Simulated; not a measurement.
Start of a relaxation of fcc Au (1 1 1) on beta Ga2O3 (-2 0 1) (film strained to the substrate, faces as cut), prepared with a machine-learned potential:

```yaml
crystal:
  lattice:
    - [3.08342, 0.00000, -0.00405]
    - [1.54171, 7.48293, 0.03568]
    - [0.09795, -0.50599, 22.92203]
  atoms:
    - { symbol: Ga, position: [0.95626, 0.08871, 0.08985] }
    - { symbol: Ga, position: [0.29156, 0.45792, 0.09929] }
    - { symbol: Ga, position: [0.61692, 0.78488, 0.17383] }
    - { symbol: Ga, position: [0.84675, 0.31555, 0.22360] }
    - { symbol: Ga, position: [0.18119, 0.64125, 0.30201] }
    - { symbol: Ga, position: [0.49817, 0.00758, 0.30267] }
    - { symbol: Ga, position: [0.83438, 0.33349, 0.38101] }
    - { symbol: Ga, position: [0.06530, 0.86855, 0.43108] }
    - { symbol: Ga, position: [0.41014, 0.19684, 0.50548] }
    - { symbol: Ga, position: [0.70647, 0.56701, 0.51553] }
    - { symbol: O, position: [0.50258, 0.99711, 0.13323] }
    - { symbol: O, position: [0.75530, 0.55245, 0.05716] }
    - { symbol: O, position: [0.41339, 0.23236, 0.05032] }
    - { symbol: O, position: [0.84761, 0.32832, 0.14222] }
    - { symbol: O, position: [0.05185, 0.91027, 0.02600] }
    - { symbol: O, position: [0.17719, 0.66623, 0.15152] }
    - { symbol: O, position: [0.72217, 0.55683, 0.34749] }
    - { symbol: O, position: [0.95715, 0.09177, 0.25694] }
    - { symbol: O, position: [0.61952, 0.77005, 0.25684] }
    - { symbol: O, position: [0.06161, 0.87974, 0.34819] }
    - { symbol: O, position: [0.28730, 0.43353, 0.24879] }
    - { symbol: O, position: [0.39409, 0.21518, 0.35592] }
    - { symbol: O, position: [0.96654, 0.10392, 0.54830] }
    - { symbol: O, position: [0.16309, 0.65624, 0.47181] }
    - { symbol: O, position: [0.84232, 0.32447, 0.46252] }
    - { symbol: O, position: [0.30916, 0.42261, 0.55473] }
    - { symbol: O, position: [0.50647, 0.98675, 0.45390] }
    - { symbol: O, position: [0.62592, 0.74615, 0.57903] }
    - { symbol: Au, position: [0.86256, 0.63895, 0.65793] }
    - { symbol: Au, position: [0.15754, 0.97981, 0.62672] }
    - { symbol: Au, position: [0.48054, 0.31390, 0.64099] }
    - { symbol: Au, position: [0.96541, 0.46190, 0.75877] }
    - { symbol: Au, position: [0.28252, 0.80074, 0.75092] }
    - { symbol: Au, position: [0.63374, 0.12812, 0.74057] }
    - { symbol: Au, position: [0.08902, 0.21623, 0.84944] }
    - { symbol: Au, position: [0.41906, 0.55005, 0.86789] }
    - { symbol: Au, position: [0.74184, 0.87477, 0.85097] }
    - { symbol: Au, position: [0.16209, 0.01990, 0.94658] }
    - { symbol: Au, position: [0.46139, 0.34527, 0.96425] }
    - { symbol: Au, position: [0.80711, 0.67965, 0.97867] }
```

Computed with PBE (plane waves to 420 eV, PAW). Scalar-relativistic, without spin–orbit coupling; the runs are not spin-polarised. Its k-point mesh 9×4×1, Fermi–Dirac width 0.05 eV.

Held fixed: cell quantities a, b, gamma; free forces relaxed under 0.04 eV/Å.

Problem. What does it relax into, and how much energy is released?

Solution. The energy falls by 0.264 eV, and the end has space group P1.

```yaml
crystal:
  lattice:
    - [3.08342, 0.00000, -0.00433]
    - [1.54164, 7.48301, -0.01767]
    - [0.09527, -0.66682, 22.49318]
  atoms:
    - { symbol: Ga, position: [0.94891, 0.08416, 0.08972] }
    - { symbol: Ga, position: [0.27421, 0.45088, 0.09346] }
    - { symbol: Ga, position: [0.60521, 0.78046, 0.17158] }
    - { symbol: Ga, position: [0.84049, 0.31830, 0.22258] }
    - { symbol: Ga, position: [0.17396, 0.64560, 0.30310] }
    - { symbol: Ga, position: [0.49132, 0.01095, 0.30209] }
    - { symbol: Ga, position: [0.82715, 0.33823, 0.38261] }
    - { symbol: Ga, position: [0.05144, 0.87640, 0.43360] }
    - { symbol: Ga, position: [0.38800, 0.20581, 0.51182] }
    - { symbol: Ga, position: [0.69506, 0.57265, 0.51535] }
    - { symbol: O, position: [0.49135, 0.99965, 0.13574] }
    - { symbol: O, position: [0.74124, 0.53004, 0.04640] }
    - { symbol: O, position: [0.40707, 0.21613, 0.04733] }
    - { symbol: O, position: [0.83696, 0.32724, 0.13901] }
    - { symbol: O, position: [0.07512, 0.89070, 0.02803] }
    - { symbol: O, position: [0.16543, 0.66192, 0.14654] }
    - { symbol: O, position: [0.71552, 0.56064, 0.34860] }
    - { symbol: O, position: [0.94982, 0.09592, 0.25660] }
    - { symbol: O, position: [0.61102, 0.77187, 0.25614] }
    - { symbol: O, position: [0.05260, 0.88473, 0.34906] }
    - { symbol: O, position: [0.28012, 0.43773, 0.24745] }
    - { symbol: O, position: [0.38724, 0.21879, 0.35775] }
    - { symbol: O, position: [0.93254, 0.12671, 0.55897] }
    - { symbol: O, position: [0.15491, 0.65712, 0.46937] }
    - { symbol: O, position: [0.82881, 0.32935, 0.46617] }
    - { symbol: O, position: [0.28444, 0.44071, 0.55778] }
    - { symbol: O, position: [0.49215, 0.99483, 0.45873] }
    - { symbol: O, position: [0.62538, 0.76601, 0.57714] }
    - { symbol: Au, position: [0.86596, 0.64846, 0.65551] }
    - { symbol: Au, position: [0.16436, 0.97305, 0.63488] }
    - { symbol: Au, position: [0.50266, 0.32306, 0.64554] }
    - { symbol: Au, position: [0.00022, 0.44533, 0.75532] }
    - { symbol: Au, position: [0.31450, 0.78096, 0.75174] }
    - { symbol: Au, position: [0.66481, 0.10929, 0.74226] }
    - { symbol: Au, position: [0.11119, 0.21649, 0.85050] }
    - { symbol: Au, position: [0.44180, 0.55285, 0.86370] }
    - { symbol: Au, position: [0.76496, 0.88018, 0.85185] }
    - { symbol: Au, position: [0.19074, 0.00596, 0.94885] }
    - { symbol: Au, position: [0.50448, 0.33245, 0.95950] }
    - { symbol: Au, position: [0.82006, 0.68343, 0.97061] }
```
